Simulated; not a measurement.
C: element substitutions

Take C (space group Fmmm, No. 69; a = 2.456 Å, b = 4.251 Å, c = 6.753 Å; layered, stacked along the Cartesian z axis) as the base.

Each row replaces one element on all its sites; cell and atoms are relaxed.

Computed with r2SCAN+rVV10, no spin-orbit coupling.

| variant | volume per atom | band gap |
|---|---|---|
| base | 8.81 Å³ | zero |
| C → Pb | [?] | zero |
| C → Br | [?] | 0.06 eV |
| C → Ru | [?] | zero |

**Question.** Some entries are withheld; estimate them.

**Answer.** 
- C → Pb, volume per atom: 33.48 Å³
- C → Br, volume per atom: 33.70 Å³
- C → Ru, volume per atom: 14.99 Å³

No phonon test of stability was made. As relaxed here, Br and Ru are hypothetical phases, not in the database extracts checked. The base started in Cmme and relaxed to Fmmm at this level. All final runs are without spin polarisation. None of the three variants kept the parent's layers of threefold-bonded atoms: Pb and Ru relaxed to I4/mmm structures with nine near neighbours per atom, fewer than the twelve of close packing (for Pb not its fcc ground state), and Br to Br₂ molecules with a bond of 2.33 Å. This is not the structure that C has at room temperature and ambient pressure.
